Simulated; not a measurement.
We consider antifluorite Na2O, described by RPBE (plane waves, PAW).

Settings: plane-wave cutoff 520 eV, 10×10×10 k mesh, Fermi–Dirac smearing 0.01 eV, scalar-relativistic PAW data made under PBE.

Cell (relaxed at this level):

```
Na2O
1.0
    0.00000     2.84706     2.84706
    2.84706     0.00000     2.84706
    2.84706     2.84706     0.00000
Na O
2 1
Direct
  0.25000   0.25000   0.25000
  0.75000   0.75000   0.75000
  0.00000   0.00000   0.00000
```

Task: Give the computed bulk modulus, band gap and pressure derivative B′ of the bulk modulus.

Result: 
bulk modulus: 39.9 GPa
band gap: 1.83 eV
pressure derivative B′ of the bulk modulus: 4.2
